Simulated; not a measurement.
**Several settings converged on a (001) slab of Pd (cut from a parent of space group no. 194, with hcp stacking and not Pd's stable fcc, so that (001) is the close-packed face; 4 atoms in the cell)**

```
Pd
1.0
    2.77532     0.00000     0.00000
   -1.38766     2.40350     0.00000
    0.00000     0.00000    20.92250
Pd
4
Direct
  0.66667   0.33333   0.44486
  0.33333   0.66667   0.33457
  0.66667   0.33333   0.66543
  0.33333   0.66667   0.55514
```

Base method: LDA (PW92), default PAW files made with PBE (plane waves).

Base settings: basis.ecutwfc = 30.9 Ry; kpoints.mp_grid.grid = 12 12 1; hamiltonian.xc = lda; hamiltonian.pseudopotentials = {kind: paw} (the program's default PAW files); magnetization.spin_polarized = true; scf.occupations.method = fermi_dirac; scf.occupations.width = 0.0073 Ry.

The count of work is k-points × plane waves × bands × iterations; it is no time. Core times come from one kind of shared machine, to one figure; runs under 30 s give none.

**The k-point mesh**

Only quantities that move along the ladder and can be compared are tabulated.

The magnetic state is not the same in all runs (site moments differ, or a search went on to a lower state), so steps between rows are not convergence errors alone.

These are the values that this program gave, and no reference: magnetic slabs can end in a higher state.

```tsv
kpoints.mp_grid.grid	free energy less the last step's (meV/atom)	largest difference of a force vector from the last step's (eV/Å)	net moment (μB/atom)	count of work / last
3 3 1	438.04	0.598	0.768	0.029
4 4 1	-118.45	0.179	0.000	0.035
5 5 1	64.75	0.139	0.000	0.039
6 6 1	7.92	0.058	0.000	0.049
7 7 1	-16.78	0.052	0.000	0.078
8 8 1	11.50	0.026	0.000	0.065
10 10 1	-6.55	0.012	0.000	0.10
12 12 1	-1.50	0.015	0.000	0.16
14 14 1	2.19	0.006	0.000	0.19
16 16 1	0.10	0.006	0.000	0.25
19 19 1	0.38	0.003	0.000	0.33
22 22 1	0.25	0.002	0.000	0.43
25 25 1	0.10	0.001	0.000	0.54
30 30 1	0.03	0.000	0.000	0.76
35 35 1	0.00	0.000	0.000	1.0
```

Coarsest kpoints.mp_grid.grid that holds the free energy within 5 meV/atom of the last step, with all finer ones: 12 12 1, at 0.16 of the last step's count of work; the step before is off by 6.5 meV/atom.

Coarsest kpoints.mp_grid.grid that holds the forces within 0.02 eV/Å of the last step, with all finer ones: 10 10 1, at 0.10 of the last step's count of work; the step before is off by 0.026 eV/Å.

Coarsest kpoints.mp_grid.grid that holds the net moment within 0.02 μB/atom of the last step, with all finer ones: 4 4 1, at 0.035 of the last step's count of work; the step before is off by 0.77 μB/atom.

**The depth of the slab**

On a (001) slab of Pd (cut from a parent of space group no. 194; 2 atoms in the cell), and deeper slabs.

Surface energy = (E_slab − N e_bulk)/2A, with e_bulk from the bulk crystal on its finest mesh (600 k-points); errors per atom of slab and bulk, whose meshes differ, grow with N. The bulk cell stands at -14.1 GPa at this level, so the slab is strained in the plane.

The mesh stays at the base's, so the ladder's end is converged at best in this setting alone.

Only quantities that move along the ladder and can be compared are tabulated.

These are the values that this program gave, and no reference: magnetic slabs can end in a higher state.

```csv
atoms,unrelaxed surface energy (J/m²),count of work / last,core time / last (rough)
2,1.818,0.060,–
4,1.806,0.17,–
6,1.806,0.32,–
8,1.797,0.48,0.5
10,1.789,0.73,0.8
12,1.785,1.0,1
```

Smallest size that holds the unrelaxed surface energy within 0.01 J/m² of the last step, with all finer ones: 10; the step before is off by 0.013 J/m². The values still fall at the last step, and errors of the k-point meshes may share in this drift, so the ladder doesn't show a converged surface energy.

On the base run: the starting cell comes from a database of computed structures (which also holds hypothetical and non-ambient phases and stackings), without a prior relaxation at this level. The slab is cut from that crystal, and its faces are unrelaxed. Its lattice was rescaled by up to half a per cent.

Keys are those of the program.
